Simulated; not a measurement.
# 2 layers of GaSe, started at antiparallel, shifted by (2/3,1/3) (facing atoms over hollows or bridges)

Levels used, each named beside its values: PBE+D3(BJ) (plane waves to 420 eV, PAW); PBE (plane waves to 420 eV, PAW); r2SCAN (plane waves to 500 eV, PAW); PBE+D3(BJ) with spin-orbit coupling (plane waves to 420 eV, PAW); HSE06 (plane waves to 420 eV, PAW). Geometries and values that name no level are of the first. Values not marked SOC have no spin–orbit coupling; PBE gaps are too small against experiment. Its k-point mesh 9×9×1, Fermi–Dirac width 0.01 eV. HSE06 ran on meshes of its own (9×9×1); its edges and gaps are taken over the mesh and over extra points off it, mostly where PBE has its edges. A dipole correction is on.

The gap between facing atomic planes is 3.11 Å and the step of the vacuum level across the stack (top less bottom) comes out as 0.00 eV. The interaction energy of the frozen layers is -18.8 meV/Å². The interaction energy without the D3 term at this geometry is +4.3 meV/Å², the interaction energy at r2SCAN, without a dispersion term, at this geometry is -1.2 meV/Å² and the r2SCAN gap over the mesh and listed points off it comes out as 1.97 eV. The spacing and interaction energy when relaxed at plain PBE (a flat surface, so the spacing is loose) is 4.4 Å and -0.5 meV/Å² and, back at the PBE+D3(BJ) geometry with its 3.11 Å spacing, the PBE gap over the mesh and listed points off it is 1.48 eV, indirect (lowest direct gap 1.53 eV). The valence and conduction edges under the vacuum level of the lower face comes out as 5.44 and 3.95 eV and the HSE06 gap at the same geometry is 2.36 eV. The PBE+SOC gap at the same geometry is 1.47 eV.

```xyz
8
Lattice="3.7709 0.0000 0.0000 -1.8855 3.2657 0.0000 0.0000 0.0000 30.7000" Properties=species:S:1:pos:R:3 pbc="T T T"
Se     1.8855     1.0886     8.9920
Ga     0.0000     2.1771    10.1727
Ga     0.0000     2.1771    12.6177
Se     1.8855     1.0886    13.7948
Se     0.0000     0.0000    16.9052
Ga     0.0000     2.1771    18.0823
Ga     0.0000     2.1771    20.5273
Se     0.0000     0.0000    21.7080
```
